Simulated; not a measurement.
Starting structure for N2 on the 1x1 (110) surface of rutile TiO2 (cut with top plane O), one in a 2x1 cell, started at the site 'over O at depth 1.2 Å'.

Host crystal: rutile TiO2, with a band gap (PBE, scalar-relativistic without spin-orbit coupling).

```xyz
50
Lattice="5.9276 0.0000 0.0000 0.0000 6.5669 0.0000 0.0000 0.0000 31.5000" Properties=species:S:1:pos:R:3 pbc="T T T"
O      0.0000     0.0000     9.4086
O      2.9638     0.0000     9.4086
O      1.4819     4.5210    10.6043
O      4.4457     4.5210    10.6043
O      1.4819     2.0459    10.6043
O      4.4457     2.0459    10.6043
Ti     0.0000     3.2834    10.9718
Ti     2.9638     3.2834    10.9718
Ti     1.4819     0.0000    10.4724
Ti     4.4457     0.0000    10.4724
O      0.0000     0.0000    11.9874
O      2.9638     0.0000    11.9874
O      0.0000     3.2834    12.7686
O      2.9638     3.2834    12.7686
O      1.4819     1.2866    14.0409
O      4.4457     1.2866    14.0409
O      1.4819     5.2803    14.0409
O      4.4457     5.2803    14.0409
Ti     0.0000     0.0000    13.8008
Ti     2.9638     0.0000    13.8008
Ti     1.4819     3.2834    14.2264
Ti     4.4457     3.2834    14.2264
O      0.0000     3.2834    15.3565
O      2.9638     3.2834    15.3565
O      0.0000     0.0000    16.1435
O      2.9638     0.0000    16.1435
O      1.4819     4.5700    17.4591
O      4.4457     4.5700    17.4591
O      1.4819     1.9969    17.4591
O      4.4457     1.9969    17.4591
Ti     0.0000     3.2834    17.6992
Ti     2.9638     3.2834    17.6992
Ti     1.4819     0.0000    17.2736
Ti     4.4457     0.0000    17.2736
O      0.0000     0.0000    18.7314
O      2.9638     0.0000    18.7314
O      0.0000     3.2834    19.5126
O      2.9638     3.2834    19.5126
O      1.4819     1.2376    20.8957
O      4.4457     1.2376    20.8957
O      1.4819     5.3293    20.8957
O      4.4457     5.3293    20.8957
Ti     0.0000     0.0000    20.5282
Ti     2.9638     0.0000    20.5282
Ti     1.4819     3.2834    21.0276
Ti     4.4457     3.2834    21.0276
O      0.0000     3.2834    22.0913
O      2.9638     3.2834    22.0913
N      1.4819     1.2376    23.9513
N      1.4819     1.2376    25.0613
```

The numbers are results of PBE with D3(BJ) dispersion (plane waves to 420 eV, PAW), not measurements.

Slab: 50 atoms, 12.7 Å thick at the start under the adsorbate; k 4x3x1, smearing 0.01 eV, dipole-corrected; 24 atoms held, the rest relaxed; held to the start's symmetry, so lower structures may exist; no spin, no spin-orbit, no U. Held atoms (counted from 1): 1, 2, 3, 4, 5, 6, 7, 8, 9, 10, 11, 12, 13, 14, 15, 16, 17, 18, 19, 20, 21, 22, 23, 24.

Which atoms move most when this structure relaxes, how far, and what energy is gained?

the energy falls by 0.10 eV. At the end no host atom lies within bonding distance. In D3-corrected PBE it is, or lies within 0.03 eV of, the lowest of the starts that converged. Moves over a fifth of the largest (Å, atoms counted from 1):

```tsv
atom	Δx	Δy	Δz
N49	0.00	-0.73	-0.13
N50	0.00	0.00	-0.42
```

Path of the relaxation:

```
step  E − E_final (eV)  largest force component (eV/Å)
----  ----------------  ------------------------------
1                0.104                           1.196
4                0.035                           1.564
6                0.014                           0.252
9                0.006                           0.160
12               0.003                           0.089
14               0.002                           0.298
17               0.000                           0.007
20               0.000                           0.012
```
